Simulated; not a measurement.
Base system: AlAs in the wurtzite structure (space group P6_3mc, No. 186; a = 4.041 Å, c = 6.643 Å; a model cell, its experimental status unchecked).

Computed with plane-wave PAW DFT at the PBE level (unnamed code 420 eV), without spin-orbit coupling, earlier PAW set.

Before the change:

```
Property                             Result
---------------------  --------------------
Band gap                            1.70 eV
Valence-band top at Γ  0.00, 0.00, -0.12 eV
Volume per atom                    23.49 Å³
```

Modification: hydrostatic tension (pressure −1 GPa).

**Question.** What does the calculation give for the band gap after the change?

**Answer.** The band gap decreases by 0.05 eV to 1.65 eV.

**Question.** Predict the new valence-band top at Γ.

**Answer.** The valence-band top at Γ (three highest levels, from the VBM) is still 0.00, 0.00, -0.12 eV.

**Question.** Estimate the effect on the volume per atom.

**Answer.** The volume per atom goes up by 0.36 Å³ to 23.85 Å³.

Load acts through the strain it causes; cell and atoms are relaxed under it. Whether these cells are dynamically stable was not tested. This is not the structure that AlAs has at room temperature and ambient pressure.
